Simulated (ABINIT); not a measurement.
## A self-consistent single point of CdGa₂Te₄ (I-4, 7 atoms in the cell) with ABINIT

Method of the run: LDA (PW92), PAW (JTH v2.0 LDA PAW) (plane waves; ABINIT).

This input was run:

```
# Cd(GaTe2)2, JTH v2.0 LDA PAW
pp_dirpath "./"
pseudos "Cd.LDA_PW-JTH.xml, Ga.LDA_PW-JTH.xml, Te.LDA_PW-JTH.xml"
acell 13.7639076162 13.7639076162 13.7639076162
rprim
        -0.4200146327    0.4200146327    0.8044721354
         0.4200146327   -0.4200146327    0.8044721354
         0.4200146327    0.4200146327   -0.8044721354
natom 7
ntypat 3
znucl 48 31 52
typat 1 2 2 3 3 3 3
xcart
         0.0000000000    0.0000000000    0.0000000000
         3.0591960000    0.0000000000    2.9297050000
        -0.0000000000    0.0000000000    5.8594100000
         4.4465413860    1.5613524545   -1.6080564804
         1.5613524545    1.6718506140    1.6080564804
        -1.3873453860    1.4978435455    4.2513535196
         1.4978435455    1.3873453860    7.4674664804
      Angstrom
ecut 20 Ha
pawecutdg 40 Ha
pawxcdev 0
occopt 1
nband 34
kptopt 1
ngkpt 3 3 3
nshiftk 1
shiftk 0 0 0
nstep 80
tolvrs 1.0e-11
diemac 12
prtwf 0
prtden 0
enunit 2
```

Output, abridged:

```
 Symmetries : space group I-4 (# 82); Bravais tI (body-center tetrag.)

 -outvars: echo values of preprocessed input variables --------
            acell      1.3763907616E+01  1.3763907616E+01  1.3763907616E+01 Bohr
           diemac      1.20000000E+01
             ecut      2.00000000E+01 Hartree
           enunit           2
              ixc       -1012
         kptrlatt        3    0    0      0    3    0      0    0    3
          kptrlen      3.46862556E+01
            natom           7
            nband          34
            ngfft          60      60      60
          ngfftdg          80      80      80
             nkpt           6
            nstep          80
             nsym           4
           ntypat           3
        pawecutdg      4.00000000E+01 Hartree
         pawxcdev           0
            rprim     -4.2001463270E-01  4.2001463270E-01  8.0447213540E-01
                       4.2001463270E-01 -4.2001463270E-01  8.0447213540E-01
                       4.2001463270E-01  4.2001463270E-01 -8.0447213540E-01
          spgroup          82
           tolvrs      1.00000000E-11
            typat      1  2  2  3  3  3  3
           useylm           1
             xred      0.0000000000E+00  0.0000000000E+00  0.0000000000E+00
                       2.5000000000E-01  7.5000000000E-01  5.0000000000E-01
                       5.0000000000E-01  5.0000000000E-01  0.0000000000E+00
                       1.1796999942E-01  5.8953000037E-01  9.8194000100E-01
                       4.1046999963E-01  3.9241000063E-01  5.2843999905E-01
                       6.0758999937E-01  1.3602999842E-01  1.8059998998E-02
                       8.6397000158E-01  8.8203000058E-01  4.7156000095E-01
            znucl       48.00000   31.00000   52.00000

== DATASET  1 ==================================================================

 Real(R)+Recip(G) space primitive vectors, cartesian coordinates (Bohr,Bohr^-1):
 R(1)= -5.7810426  5.7810426 11.0726802  G(1)=  0.0000000  0.0864896  0.0451562
 R(2)=  5.7810426 -5.7810426 11.0726802  G(2)=  0.0864896  0.0000000  0.0451562
 R(3)=  5.7810426  5.7810426-11.0726802  G(3)=  0.0864896  0.0864896  0.0000000
 Unit cell volume ucvol=  1.4802160E+03 bohr^3
 Angles (23,13,12)=  1.30328977E+02  1.30328977E+02  7.28813854E+01 degrees

 Coarse grid specifications (used for wave-functions):

 getcut: wavevector=  0.0000  0.0000  0.0000  ngfft=  60  60  60
         ecut(hartree)=     20.000   => boxcut(ratio)=   2.16625

 Fine grid specifications (used for densities):

 getcut: wavevector=  0.0000  0.0000  0.0000  ngfft=  80  80  80
         ecut(hartree)=     40.000   => boxcut(ratio)=   2.04155

   3.13318839E+04                                ecore*ucvol(ha*bohr**3)

_setup2: Arith. and geom. avg. npw (full set) are    6322.630    6322.619

--- !BeginCycle
solver: {iscf: 17, nstep: 80, nline: 4, wfoptalg: 10, }
tolerances: {tolvrs: 1.00E-11, }
...

     iter   Etot(hartree)      deltaE(h)  residm     nres2
 ETOT  1  -239.71935765568    -2.397E+02 1.210E-01 7.062E+00
 ETOT  2  -240.08379217809    -3.644E-01 5.630E-03 2.134E+00
 ETOT  3  -240.07681833214     6.974E-03 8.367E-04 2.581E-01
 ETOT  4  -240.07711681162    -2.985E-04 4.390E-04 3.108E-02
 ETOT  5  -240.07732192279    -2.051E-04 1.408E-04 6.002E-03
 ETOT  6  -240.07740839265    -8.647E-05 8.315E-05 1.140E-03
   [... 20 lines left out ...]
 ETOT 27  -240.07751833640    -3.618E-11 1.002E-09 6.145E-11
 ETOT 28  -240.07751833642    -1.836E-11 4.923E-10 1.382E-10
 ETOT 29  -240.07751833643    -1.148E-11 3.580E-10 2.241E-11
 ETOT 30  -240.07751833643    -1.791E-12 1.767E-10 5.369E-11
 ETOT 31  -240.07751833644    -5.144E-12 1.278E-10 8.325E-12

 At SCF step   31       nres2   =  8.33E-12 < tolvrs=  1.00E-11 =>converged.

 Cartesian components of stress tensor (hartree/bohr^3)
  sigma(1 1)=  9.61303173E-06  sigma(3 2)=  0.00000000E+00
  sigma(2 2)=  9.61303173E-06  sigma(3 1)=  0.00000000E+00
  sigma(3 3)=  1.41448559E-05  sigma(2 1)=  0.00000000E+00

 ----iterations are completed or convergence reached----

 reduced coordinates (array xred) for    7 atoms
       0.000000000000      0.000000000000      0.000000000000
       0.250000000000      0.750000000000      0.500000000000
       0.500000000000      0.500000000000      0.000000000000
       0.117969999420      0.589530000371      0.981940001002
       0.410469999629      0.392410000631      0.528439999050
       0.607589999369      0.136029998419      0.018059998998
       0.863970001581      0.882030000580      0.471560000950
 cartesian forces (eV/Angstrom) at end:
    1      0.00000000000000     0.00000000000000    -0.00000000000000
    2     -0.00000000000000     0.00000000000000    -0.00000000000000
    3     -0.00000000000000     0.00000000000000    -0.00000000000000
    4     -0.06690703364433    -0.21321201999342    -0.08768169946803
    5     -0.21321201999342     0.06690703364433     0.08768169946803
    6      0.06690703364433     0.21321201999342    -0.08768169946803
    7      0.21321201999342    -0.06690703364433     0.08768169946803
 frms,max,avg= 1.0476640E-01 2.1321202E-01   0.000E+00  0.000E+00  0.000E+00 e/A
 length scales= 13.763907616200 13.763907616200 13.763907616200 bohr
              =  7.283546211631  7.283546211631  7.283546211631 angstroms
 Fermi (or HOMO) energy (hartree) =  -0.14483   Average Vxc (hartree)=  -0.32955
 Eigenvalues (hartree) for nkpt=   6  k points:
 kpt#   1, nband= 34, wtk=  0.03704, kpt=  0.0000  0.0000  0.0000 (reduced coord)
  -0.69443   -0.69371   -0.69371   -0.69180   -0.69180   -0.69175   -0.69118   -0.69058
  -0.69007   -0.68975   -0.59023   -0.53255   -0.53255   -0.52993   -0.44518   -0.44369
  -0.44154   -0.44137   -0.44137   -0.39708   -0.33960   -0.27373   -0.27334   -0.26259
  -0.26259   -0.23730   -0.21425   -0.21425   -0.15048   -0.14483   -0.14483   -0.10384
  -0.07739   -0.06199
 prteigrs : prtvol=0 or 1, do not print more k-points.

 Fermi (or HOMO) energy (eV) =  -3.94102   Average Vxc (eV)=  -8.96760
 Eigenvalues (   eV  ) for nkpt=   6  k points:
 kpt#   1, nband= 34, wtk=  0.03704, kpt=  0.0000  0.0000  0.0000 (reduced coord)
 -18.89652  -18.87693  -18.87693  -18.82473  -18.82473  -18.82339  -18.80808  -18.79150
 -18.77783  -18.76916  -16.06102  -14.49146  -14.49146  -14.42014  -12.11392  -12.07339
 -12.01479  -12.01016  -12.01016  -10.80498   -9.24106   -7.44867   -7.43785   -7.14556
  -7.14556   -6.45717   -5.82999   -5.82999   -4.09489   -3.94102   -3.94102   -2.82561
  -2.10602   -1.68674
 prteigrs : prtvol=0 or 1, do not print more k-points.

--- !EnergyTerms
comment             : Components of total free energy in Hartree
kinetic             :  3.26084429609911E+01
hartree             :  8.39646013446603E+01
xc                  : -2.28226692946211E+01
Ewald energy        : -1.31922670448165E+02
psp_core            :  2.11671029731320E+01
local_psp           : -2.18868520847919E+02
spherical_terms     : -4.20380581733180E+00
total_energy        : -2.40077519129253E+02
total_energy_eV     : -6.53284152918261E+03
...

-Cartesian components of stress tensor (GPa)         [Pressure= -3.2727E-01 GPa]
- sigma(1 1)=  2.82825110E-01  sigma(3 2)=  0.00000000E+00
- sigma(2 2)=  2.82825110E-01  sigma(3 1)=  0.00000000E+00
- sigma(3 3)=  4.16155958E-01  sigma(2 1)=  0.00000000E+00

 Calculation completed.
```

The run converged in 31 iterations.

The starting cell comes from a database of computed structures (which also holds hypothetical and non-ambient phases and stackings), without a prior relaxation at this level. Its lattice was rescaled by a random factor within 2.5 % of one.

Cost on one core of a shared machine: roughly 8 min.
